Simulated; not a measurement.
A thin layer of composition Sb (2 atoms a cell, 1.6 Å from the lowest to the highest atom), built from the crystal Sb of space group 166, at the in-plane lattice given

Computed with PBE with D3(BJ) dispersion (plane waves to 420 eV, PAW).

Slab: 2 atoms; k 9x9x1, smearing 0.1 eV, dipole-corrected; all atoms relaxed; start symmetry kept, larger cells not searched; no spin, no spin-orbit, no U.

End structure:

```yaml
crystal:
  lattice:
    - [4.35413, 0.00000, 0.00000]
    - [-2.17706, 3.77079, 0.00000]
    - [0.00000, 0.00000, 45.50000]
  atoms:
    - { symbol: Sb, position: [0.00000, 0.00000, 0.17522] }
    - { symbol: Sb, position: [0.33333, 0.66667, 0.20930] }
```

- work function of the top face = 4.46 eV (from a Fermi level that the smearing places inside a gap of 0.95 eV on this mesh; the band edges lie 5.06 and 4.11 eV below the vacuum level)
- energy released by relaxation = 0.012 eV
- cost = roughly 110 core-seconds
